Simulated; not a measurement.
Start from HfS2 in the CdI2 type structure (space group P-3m1, No. 164; a = 3.6057 Å, c = 5.7676 Å; layered, stacked along the Cartesian z axis). Axes: x lies along a and z along c of the hexagonal cell.

Calculations: plane-wave PAW DFT at the PBE-D3(BJ) level (unnamed code 420 eV), spin-orbit coupling left out.

Base values:

```
Property    Value
--------  -------
Band gap  0.85 eV
```

Perturbation: the cell is compressed by 2.50 % along x with no lateral relaxation; the atoms relax in the strained cell.

### Question
How does this affect the band gap, largest internal atomic displacement and stress?

### Answer
The band gap falls by 0.16 eV (0.85 eV → 0.69 eV); the largest internal atomic displacement comes out as 0.022 Å; the stress (xx, yy, zz, yz, xz, xy; compression positive) amounts to (3.90, 0.67, 0.23, -0.12, 0.00, 0.00) GPa.

With Hf present, leaving out spin-orbit coupling can change the band edges. Semilocal Kohn–Sham gaps tend to fall short of experiment. No phonon test of stability was made.
